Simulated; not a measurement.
Base system: Nb in the bcc (W type) structure (space group Im-3m, No. 229; a = 3.3045 Å; relaxed with 0.1 eV smearing). Axes: x, y, z lie along the cube axes.

All numbers come from plane-wave PAW DFT at the r2SCAN level (unnamed code 500 eV), scalar-relativistic without spin-orbit coupling.

Perturbation: a pure shear with ε_xy = ε_yx = 0.0171; the atoms relax in the strained cell.

Q: Predict the stress tensor and what it implies for the stiffness.

A: Stress of the strained cell less that of the base (GPa, compression positive):
```
    0.0    -0.3     0.0
   -0.3     0.0     0.0
    0.0     0.0     0.2
```

Then −Δσ/γ with γ = 2ε = 0.0342 gives secant stiffness values (nonlinear terms included at this strain): C66 ≈ 10 GPa.

Stability against distortions was not tested. The final runs are not spin-polarised.
